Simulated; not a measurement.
Tl: response to strain

Consider Tl in the hcp (Mg type) structure (space group P6_3/mmc, No. 194; a = 3.476 Å, c = 5.472 Å; relaxed with 0.1 eV smearing).

Strains are applied to the cell and any free atomic positions relax.

Calculations: PBEsol, spin-orbit coupling left out.

Notes on the quantities. energy relative to the base: free energy F.

```csv
isotropic strain (%),energy relative to the base (meV/atom)
-3,30.1
-2.5,20.4
-2,12.8
-1,3.1
-0.5,0.7
0,0.0
1,?
1.5,6.1
2.5,16.3
```

**Question.** Fit ΔE = Aε² + Bε³ (ε in %) to the rows shown and predict the withheld row.

**Answer.** Least squares on the printed values gives A = 2.94 and B = -0.13 meV/atom (largest residual 0.1 meV/atom); this predicts 2.8 meV/atom, and the run gives 2.8 meV/atom, in agreement.

Stability against distortions was not tested.
